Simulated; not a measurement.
Starting structure for a constructed model of the (111) surface of fcc Pd, a pseudomorphic layer of Rh in the other hollow (bottom of the slab: a bare face, its two planes held).

```
CELL_PARAMETERS angstrom
      2.78861     0.00000     0.00000
     -1.39431     2.41501     0.00000
      0.00000     0.00000    30.00000
ATOMIC_POSITIONS crystal
  Pd 0.33333 0.66667 0.26946
  Pd 0.66667 0.33333 0.34536
  Pd 0.00000 0.00000 0.42125
  Pd 0.33333 0.66667 0.49715
  Pd 0.66667 0.33333 0.57304
  Pd 0.00000 0.00000 0.64894
  Rh 0.66667 0.33333 0.73054
```

These are PBE (plane waves to 420 eV, PAW) values and carry that method's errors.

Model: 7-atom slab, 13.8 Å thick at the start, 15x15x1 mesh, Fermi-Dirac 0.1 eV, dipole correction, 2 atoms held, the rest relaxed; held to the start's symmetry, so lower structures may exist; no spin, no spin-orbit, no U. Held atoms (counted from 1): 1, 2.

Problem. Which atoms move most when this structure relaxes, how far, and what energy is gained?

Solution. the energy falls by 0.14 eV. In PBE it lies 0.05 eV a 1x1 cell over the lowest computed structure of the same composition (a pseudomorphic layer of Rh in the host's stacking). Moves over a fifth of the largest (Å, atoms counted from 1):

```
atom    Δx    Δy     Δz
----  ----  ----  -----
Rh7   0.00  0.00  -0.24
```

Path of the relaxation:

| step | E − E_final (eV) | largest force component (eV/Å) |
|---|---|---|
| 1 | 0.135 | 0.942 |
| 2 | 0.022 | 0.636 |
| 3 | 0.001 | 0.069 |
| 4 | 0.000 | 0.006 |
